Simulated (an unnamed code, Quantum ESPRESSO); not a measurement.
**One structure in several programs: HgSe (F-43m, 2 atoms in the cell)**

Self-consistent single point.

```
CELL_PARAMETERS angstrom
      0.00000     3.04585     3.04585
      3.04585     0.00000     3.04585
      3.04585     3.04585     0.00000
ATOMIC_POSITIONS crystal
  Hg 0.00000 0.00000 0.00000
  Se 0.75000 0.75000 0.75000
```

Shared settings, as the unnamed code writes them: kpoints.mp_grid.grid = 9 9 9; magnetization.spin_orbit = true; scf.occupations.method = fermi_dirac; scf.occupations.width = 0.1 eV. Potentials and cutoffs stand in the table.

```
code                                                                                          model  pressure (GPa)  cutoff
----------------  ---------------------------------------------------------------------------------  --------------  ------
unnamed                                             PBE with spin-orbit coupling, default PAW files            3.66  420 eV
Quantum ESPRESSO  PBE, spin-orbit coupling, PSlibrary fully relativistic PAW (PBE) pseudopotentials            3.99   50 Ry
```

No clean gap comes from the unnamed code and Quantum ESPRESSO: levels at the Fermi energy touch, overlap or are partly filled at this smearing.

The spread over the programs that give each value: pressure within 0.33 GPa.

The unnamed code's pressure is given at a fixed set of plane waves, as the other plane-wave codes print theirs; with its correction for the finite basis it is 3.69 GPa.

The starting cell comes from a database of computed structures (which also holds hypothetical and non-ambient phases and stackings), without a prior relaxation at this level. Its lattice was rescaled by a random factor within 2.5 % of one.

Left out of this page: ABINIT (stopped by limits of time or memory); Elk and SIESTA (not drawn, or without a comparable value).

Keys are those of the unnamed code.
